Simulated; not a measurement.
Fluorite HgF2, treated with PBE-D3(BJ) (plane waves, PAW).

Numerical settings: plane-wave cutoff 520 eV, scalar-relativistic PAW data made under PBE.

Computed at the level's own relaxed cell.

What does this level give for the equilibrium volume per atom and equilibrium lattice constant a?


equilibrium volume per atom: 14.69 Å³/atom
equilibrium lattice constant a: 5.607 Å

Spin–orbit coupling is not included; it can shift volumes and moduli of such heavy elements.

Computed values are for the static lattice.

The result took roughly 40 core-seconds.
